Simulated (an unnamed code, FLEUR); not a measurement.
An unnamed-code input for a self-consistent single point of CoGa (P1, 2 atoms in the cell) (DFT, PBE, plane waves, PAW files):

Unnamed-code input:
```yaml
crystal:
  lattice:
    - [2.822400, 0.000000, 0.000000]
    - [0.000000, 2.822400, 0.000000]
    - [0.000000, 0.000000, 2.822400]
  atoms:
    - { symbol: Ga, position: [0.496818, 0.532306, 0.488319] }
    - { symbol: Co, position: [0.003182, -0.032306, 0.011681] }
kpoints:
  mp_grid:
    grid: [9, 9, 9]
hamiltonian:
  xc: pbe
  pseudopotentials:
    paw: { folder: ./paw }
    kind: paw
scf:
  occupations:
    method: gaussian
    width: 0.0073 Ry
output:
  forces: true
  eigenvalues: true
  stress: true
```

Write the same calculation as an input for FLEUR.

This is the input that was run; spellings and numerical settings could be chosen otherwise.

Input of the input generator:

```
CoGa crystal
&input film=f /
5.3335630141 0.0000000000 0.0000000000
0.0000000000 5.3335630141 0.0000000000
0.0000000000 0.0000000000 5.3335630141
1.0
1.0 1.0 1.0

2
31 0.4968180000 0.5323060000 0.4883190000
27 0.0031820000 -0.0323060000 0.0116810000

&comp jspins=1 /
&kpt div1=9 div2=9 div3=9 /
&end /
```

```xml
<?xml version="1.0" encoding="UTF-8" standalone="no"?>
<fleurInput fleurInputVersion="0.39">
   <comment>
      CoGa crystal                                                                                        
   </comment>
   <calculationSetup>
      <cutoffs Kmax="3.9" Gmax="15.6" GmaxXC="15.6" numbands="0"/>
      <scfLoop itmax="100" minDistance="0.00001" maxIterBroyd="40" imix="Anderson" alpha="0.05" precondParam="0.0" spinf="2.0"/>
      <coreElectrons ctail="T" frcor="F" kcrel="0" coretail_lmax="0"/>
      <xcFunctional name="pbe" relativisticCorrections="F"/>
      <magnetism jspins="1"/>
      <soc l_soc="F" theta="0.0" phi="0.0" spav="F"/>
      <expertModes spex="0" secvar="F"/>
      <geometryOptimization l_f="T" forcealpha="1.0" forcemix="BFGS" epsdisp="0.00001" epsforce="0.00001"/>
      <ldaU l_linMix="F" mixParam="0.05" spinf="1.0"/>
   </calculationSetup>
   <cell>
      <bzIntegration valenceElectrons="28.0" mode="gauss" fermiSmearingEnergy="0.00367493">
         <kPointListSelection listName="default-1"/>
         <!-- k-points included here -->
         <xi:include xmlns:xi="http://www.w3.org/2001/XInclude" href="kpts.xml"> </xi:include>
      </bzIntegration>
      <!-- symmetry operations included here -->
      <xi:include xmlns:xi="http://www.w3.org/2001/XInclude" href="sym.xml"> </xi:include>
      <bulkLattice scale="1.0">
         <bravaisMatrix>
            <row-1>    5.3335630141000001     0.0000000000000000     0.0000000000000000</row-1>
            <row-2>    0.0000000000000000     5.3335630141000001     0.0000000000000000</row-2>
            <row-3>    0.0000000000000000     0.0000000000000000     5.3335630141000001</row-3>
         </bravaisMatrix>
      </bulkLattice>
   </cell>
   <atomSpecies>
      <species name="Gallium (Ga)" element="Ga" atomicNumber="31">
         <mtSphere radius="2.03" gridPoints="715" logIncrement="0.017"/>
         <atomicCutoffs lmax="8" lnonsphr="6"/>
         <electronConfig flipSpins="F">
            <coreConfig>(1s1/2) (2s1/2) (2p1/2) (2p3/2) (3s1/2) (3p1/2) (3p3/2)</coreConfig>
            <valenceConfig>(4s1/2) (3d3/2) (3d5/2) (4p1/2) (4p3/2)</valenceConfig>
            <stateOccupation state="(4p1/2)" spinUp="0.1666666666667" spinDown="0.1666666666667"/>
            <stateOccupation state="(4p3/2)" spinUp="0.3333333333333" spinDown="0.3333333333333"/>
         </electronConfig>
         <energyParameters s="4" p="4" d="3" f="4"/>
         <lo type="HELO" l="2" n="4" eDeriv="0"/>
      </species>
      <species name="Cobalt (Co)" element="Co" atomicNumber="27">
         <mtSphere radius="2.03" gridPoints="715" logIncrement="0.017"/>
         <atomicCutoffs lmax="8" lnonsphr="6"/>
         <electronConfig flipSpins="F">
            <coreConfig>(1s1/2) (2s1/2) (2p1/2) (2p3/2) (3s1/2)</coreConfig>
            <valenceConfig>(3p1/2) (3p3/2) (4s1/2) (3d3/2) (3d5/2)</valenceConfig>
            <stateOccupation state="(3d3/2)" spinUp="1.4" spinDown="1.4"/>
            <stateOccupation state="(3d5/2)" spinUp="2.1" spinDown="2.1"/>
         </electronConfig>
         <energyParameters s="4" p="4" d="3" f="4"/>
         <lo type="SCLO" l="1" n="3" eDeriv="0"/>
      </species>
   </atomSpecies>
   <atomGroups>
      <atomGroup species="Gallium (Ga)">
         <relPos label="                   1">.4968180000 -.4676940000 .4883190000</relPos>
         <force calculate="T" relaxXYZ="TTT"/>
      </atomGroup>
      <atomGroup species="Cobalt (Co)">
         <relPos label="                   2">.0031820000 -.0323060000 .0116810000</relPos>
         <force calculate="T" relaxXYZ="TTT"/>
      </atomGroup>
   </atomGroups>
   <output dos="F" band="F" slice="F">
      <checks vchk="F" cdinf="F"/>
      <bandDOS minEnergy="-.5*Htr" maxEnergy="0.5*Htr" sigma="0.015" storeEVData="T"/>
      <vacuumDOS vacdos="F" integ="F" star="F" nstars="0" locx1="0.0" locy1="0.0" locx2="0.0" locy2="0.0" nstm="0" tworkf="0.0"/>
      <unfoldingBand unfoldBand="F" supercellX="1" supercellY="1" supercellZ="1"/>
      <plotting iplot="0" polar="F">
         <plot TwoD="T" vec1="  1.0  0.0  0.0" vec2="  0.0  1.0  0.0" vec3="  0.0  0.0  1.0" zero="  0.0  0.0  0.0" file="plot"/>
      </plotting>
      <chargeDensitySlicing numkpt="0" minEigenval="0.0" maxEigenval="0.0" nnne="0" pallst="F"/>
      <specialOutput eonly="F"/>
      <magneticCircularDichroism mcd="F" energyLo="-10.0" energyUp="0.0"/>
   </output>
  <!-- We include the file relax.xml here to enable relaxations (see documentation) -->
  <xi:include xmlns:xi="http://www.w3.org/2001/XInclude" href="relax.xml"> <xi:fallback/> </xi:include>
</fleurInput>
```

Basis settings and potentials, where a program has them, do not carry over. This input uses DFT, PBE, all-electron FLAPW (FLEUR), scalar-relativistic valence. The width in Ry is rounded to four decimals.

The starting cell has typed, rounded lattice constants, without a prior relaxation at this level. Its atoms were displaced at random from the sites of space group no. 221. For this run, on top of that: lattice scaled by 0.98.
